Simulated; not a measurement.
# Refining one setting for Cu4P2O9 (P1, 30 atoms in the cell)

```
Cu4P2O9
1.0
    6.27200     0.00000     0.00000
   -1.10491     7.44647     0.00000
   -3.02283    -1.74063     7.20147
Cu P O
8 4 18
Direct
  0.10093   0.86530   0.74606
  0.90978   0.11440   0.27582
  0.34115   0.33735   0.56046
  0.67504   0.67007   0.43396
  0.38970   0.10233   0.25399
  0.63841   0.88680   0.76477
  0.15832   0.36958   0.08476
  0.84269   0.61309   0.91273
  0.86464   0.27672   0.66007
  0.12948   0.72675   0.35588
  0.50969   0.80842   0.08165
  0.50188   0.21884   0.91841
  0.80629   0.73421   0.70585
  0.20957   0.27674   0.29403
  0.59626   0.96236   0.22044
  0.37117   0.03138   0.76078
  0.97263   0.42355   0.83685
  0.00641   0.58220   0.16906
  0.34036   0.22615   0.02489
  0.66024   0.77843   0.96955
  0.25808   0.79964   0.95248
  0.72263   0.19877   0.02715
  0.49007   0.60900   0.16729
  0.48499   0.36843   0.82066
  0.63366   0.30259   0.52405
  0.38959   0.69787   0.48316
  0.84771   0.08046   0.69305
  0.14923   0.91553   0.30177
  0.98121   0.73495   0.46203
  0.01819   0.28809   0.53835
```

Level of theory: r2SCAN, default PAW files made with PBE (plane waves).

The starting cell comes from a database of published, mostly measured structures (it also holds non-ambient and calculated ones), without a prior relaxation at this level. Its atoms were displaced at random from the sites of space group no. 2. Spin polarisation is off, so a magnetic state, if there is one, cannot be reached. In the base run, with a pressure of about 8 GPa the cell is away from its equilibrium volume at this level. In the base run, forces exceed 1 eV/Å. The program's pressure includes its estimate of the finite-basis (Pulay) stress. The run gives no clean gap (levels at the Fermi energy touch, overlap or are partly filled at this smearing), which alone does not show that the compound is a metal. Without a gap this mesh is coarse (it stands for a supercell whose shortest vector is 15 Å).

Held fixed: kpoints.mp_grid.grid = 3 2 2; hamiltonian.xc = r2scan; hamiltonian.pseudopotentials = {kind: paw} (the program's default PAW files); scf.occupations.method = methfessel_paxton; scf.occupations.width = 0.1 eV.

One setting was refined from run 1 to run 11; energies are per atom, relative to the last run.

```
run  ΔF (meV/atom)  pressure (GPa)  largest force (eV/Å)  uncorrected pressure (GPa)  plane waves  iterations
---  -------------  --------------  --------------------  --------------------------  -----------  ----------
1           7937.8           15.50                14.601                     -439.14         2161          18
2           1703.6            9.41                16.659                     -121.17         3013          21
3            317.1            7.86                17.537                      -23.86         3971          21
4             54.4            7.66                17.687                        1.36         5011          20
5             11.6            7.76                17.698                        6.68         6109          19
6              5.3            7.78                17.697                        7.59         7279          20
7              3.8            7.77                17.694                        7.65         8553          20
8             1.92            7.76                17.691                        7.63        10555          20
9             0.75            7.74                17.690                        7.69        12645          20
10            0.33            7.74                17.689                        7.73        15665          21
11            0.00            7.74                17.688                        7.71        19763          20
```

### Question
Which keyword was swept?

### Answer
This is not unique; one that fits is basis.ecutwfc, over 200 eV, 250 eV, 300 eV, 350 eV, 400 eV, 450 eV, 500 eV, 575 eV, 650 eV, 750 eV, 875 eV.

Left out of this page: 1 run of the series stopped by limits of time or memory.

Keys are those of the program.
